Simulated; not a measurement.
Band offsets of MgSe against CdS

Offsets in eV, MgSe less CdS, by the potential line-up in superlattices of n layers of CdS and m of MgSe; unequal periods and cells without a usable line-up are left out; lattices are PBE's; HSE06 edges stand on the PBE line-up; where a layer carries a field, the mean of both interfaces. Materials are held in the type named, stable or not.

Methods: PBE (plane waves to 420 eV, PAW); HSE06 (plane waves to 420 eV, PAW). Geometries and values that name no level are of the first. Spin–orbit coupling is left out; PBE gaps are too small against experiment. HSE06 ran on meshes of its own (6×6×3, 5×3×3, 3×3×5); its edges and gaps are taken over the mesh and over extra points off it, mostly where PBE has its edges.

```
type and plane    in-plane lattice  n/m  interfaces  ΔEv PBE  ΔEc PBE  ΔEv HSE06  ΔEc HSE06
----------------  ----------------  ---  ----------  -------  -------  ---------  ---------
wurtzite (0001)                CdS  6/6       plain    -0.12        –      -0.13      +1.35
wurtzite (10-10)               CdS  4/4       plain    -0.23        –      -0.23      +1.20
wurtzite (11-20)               CdS  7/7       plain    -0.21        –      -0.21      +1.22
```
